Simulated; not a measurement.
## NaF: energy against strain

NaF (rock salt, Fm-3m, 12.988 Å³/atom at rest) under an equal strain ε in the (001) plane with the normal axis free, as in a coherent film. PBE in a plane-wave DFT program (PAW, default set), 420 eV, 12×12×12 Γ-centred mesh, Fermi-Dirac smearing 0.05 eV; ions are relaxed within the symmetry of each cell.

Here s stands for strain and y for E less E0.

```csv
strain (%),E less E0 (meV/atom)
-3.00,?
-1.50,1.98
-1.00,0.85
-0.50,0.21
0.00,0.00
0.50,0.21
1.00,0.78
1.50,1.73
```

Fit y of the 7 rows that show it with a parabola. Least squares gives y = 0.000 - 0.0636·s + 0.8233·s². Residuals (row less fit): 0.032, -0.037, -0.028, 0.000, 0.036, 0.020, -0.027; standard error 0.037 (degrees of freedom: 4). Twice the quadratic coefficient over the volume, 2 × 0.8233 meV × 10⁴ × 0.1602 / 12.988 Å³, is twice the biaxial elastic modulus of this plane = 203 ± 4 GPa.

Question: What does the fit predict for y at s = -3.00, and how far is the calculated value from it?

Answer: y = 0.000 - 0.0636 × (-3.0) + 0.8233 × (-3.0)² = 7.601 meV/atom. The calculation gives 8.43 meV/atom, 0.829 meV/atom above the prediction (9.8 % of the range of y in the table). The row lies outside the fitted rows, so this is an extrapolation. From the scatter of the fitted rows alone, a prediction at this place has a standard error of 0.143 meV/atom, so the miss is 5.8 times that.

One order more, fitted to all 13 runs of the series, follows each within 0.01, so the miss is the next term of a smooth law. Rows are the converged runs of the series near zero and its far end; series whose fitted rows scatter by over a few per cent of the range, as at a crossing or softening among them, aren't shown in this form. Most that stay on the fit to the last digits aren't either.
